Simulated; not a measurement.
A structure of (SiC)5/(AlN)3 wurtzite (11-20) superlattice on AlN (SiC held in this type, which need not be the stable form) off equilibrium:

```yaml
crystal:
  lattice:
    - [5.42176, 0.00000, 0.00000]
    - [0.00000, 5.01815, 0.00000]
    - [0.00000, 0.00000, 12.41257]
  atoms:
    - { symbol: Si, position: [0.00000, 0.00000, 0.00000] }
    - { symbol: C, position: [0.00000, 0.37600, 0.00000] }
    - { symbol: Si, position: [0.66667, 0.50000, 0.00000] }
    - { symbol: C, position: [0.66667, 0.87600, 0.00000] }
    - { symbol: Si, position: [0.50000, 0.00000, 0.12435] }
    - { symbol: C, position: [0.50000, 0.37600, 0.12435] }
    - { symbol: Si, position: [0.16667, 0.50000, 0.12435] }
    - { symbol: C, position: [0.16667, 0.87600, 0.12435] }
    - { symbol: Si, position: [0.00000, 0.00000, 0.24869] }
    - { symbol: C, position: [0.00000, 0.37600, 0.24869] }
    - { symbol: Si, position: [0.66667, 0.50000, 0.24869] }
    - { symbol: C, position: [0.66667, 0.87600, 0.24869] }
    - { symbol: Si, position: [0.50000, 0.00000, 0.37304] }
    - { symbol: C, position: [0.50000, 0.37600, 0.37304] }
    - { symbol: Si, position: [0.16667, 0.50000, 0.37304] }
    - { symbol: C, position: [0.16667, 0.87600, 0.37304] }
    - { symbol: Si, position: [0.00000, 0.00000, 0.49738] }
    - { symbol: C, position: [0.00000, 0.37600, 0.49738] }
    - { symbol: Si, position: [0.66667, 0.50000, 0.49738] }
    - { symbol: C, position: [0.66667, 0.87600, 0.49738] }
    - { symbol: Al, position: [0.50000, 0.00000, 0.62260] }
    - { symbol: N, position: [0.50000, 0.37600, 0.62260] }
    - { symbol: Al, position: [0.16667, 0.50000, 0.62260] }
    - { symbol: N, position: [0.16667, 0.87600, 0.62260] }
    - { symbol: Al, position: [0.00000, 0.00000, 0.74869] }
    - { symbol: N, position: [0.00000, 0.37600, 0.74869] }
    - { symbol: Al, position: [0.66667, 0.50000, 0.74869] }
    - { symbol: N, position: [0.66667, 0.87600, 0.74869] }
    - { symbol: Al, position: [0.50000, 0.00000, 0.87478] }
    - { symbol: N, position: [0.50000, 0.37600, 0.87478] }
    - { symbol: Al, position: [0.16667, 0.50000, 0.87478] }
    - { symbol: N, position: [0.16667, 0.87600, 0.87478] }
```

Computed with PBE (plane waves to 420 eV, PAW). No spin–orbit coupling. Its k-point mesh 5×5×2, Fermi–Dirac width 0.01 eV.

Problem. What forces act on the atoms (eV/Å, in the order given), and what is the pressure?

Solution. 
```json
[
 {"atom": "Si1", "Fx": "-0.205", "Fy": "-0.157", "Fz": "-0.363"},
 {"atom": "C2", "Fx": "-0.967", "Fy": "-0.571", "Fz": "0.852"},
 {"atom": "Si3", "Fx": "0.205", "Fy": "-0.157", "Fz": "-0.363"},
 {"atom": "C4", "Fx": "0.967", "Fy": "-0.571", "Fz": "0.852"},
 {"atom": "Si5", "Fx": "0.153", "Fy": "-0.293", "Fz": "-0.122"},
 {"atom": "C6", "Fx": "-0.315", "Fy": "0.090", "Fz": "-0.254"},
 {"atom": "Si7", "Fx": "-0.153", "Fy": "-0.293", "Fz": "-0.122"},
 {"atom": "C8", "Fx": "0.315", "Fy": "0.090", "Fz": "-0.254"},
 {"atom": "Si9", "Fx": "-0.276", "Fy": "-0.002", "Fz": "0.000"},
 {"atom": "C10", "Fx": "-0.058", "Fy": "0.194", "Fz": "0.000"},
 {"atom": "Si11", "Fx": "0.276", "Fy": "-0.002", "Fz": "0.000"},
 {"atom": "C12", "Fx": "0.058", "Fy": "0.194", "Fz": "0.000"},
 {"atom": "Si13", "Fx": "0.153", "Fy": "-0.293", "Fz": "0.122"},
 {"atom": "C14", "Fx": "-0.315", "Fy": "0.090", "Fz": "0.254"},
 {"atom": "Si15", "Fx": "-0.153", "Fy": "-0.293", "Fz": "0.122"},
 {"atom": "C16", "Fx": "0.315", "Fy": "0.090", "Fz": "0.254"},
 {"atom": "Si17", "Fx": "-0.205", "Fy": "-0.157", "Fz": "0.363"},
 {"atom": "C18", "Fx": "-0.967", "Fy": "-0.571", "Fz": "-0.852"},
 {"atom": "Si19", "Fx": "0.205", "Fy": "-0.157", "Fz": "0.363"},
 {"atom": "C20", "Fx": "0.967", "Fy": "-0.571", "Fz": "-0.852"},
 {"atom": "Al21", "Fx": "-0.119", "Fy": "-0.158", "Fz": "0.628"},
 {"atom": "N22", "Fx": "0.645", "Fy": "0.867", "Fz": "-0.603"},
 {"atom": "Al23", "Fx": "0.119", "Fy": "-0.158", "Fz": "0.628"},
 {"atom": "N24", "Fx": "-0.645", "Fy": "0.867", "Fz": "-0.603"},
 {"atom": "Al25", "Fx": "-0.414", "Fy": "-0.110", "Fz": "0.000"},
 {"atom": "N26", "Fx": "0.229", "Fy": "0.365", "Fz": "0.000"},
 {"atom": "Al27", "Fx": "0.414", "Fy": "-0.110", "Fz": "0.000"},
 {"atom": "N28", "Fx": "-0.229", "Fy": "0.365", "Fz": "0.000"},
 {"atom": "Al29", "Fx": "-0.119", "Fy": "-0.158", "Fz": "-0.628"},
 {"atom": "N30", "Fx": "0.645", "Fy": "0.867", "Fz": "0.603"},
 {"atom": "Al31", "Fx": "0.119", "Fy": "-0.158", "Fz": "-0.628"},
 {"atom": "N32", "Fx": "-0.645", "Fy": "0.867", "Fz": "0.603"}
]
```

Pressure: 0.37 GPa.
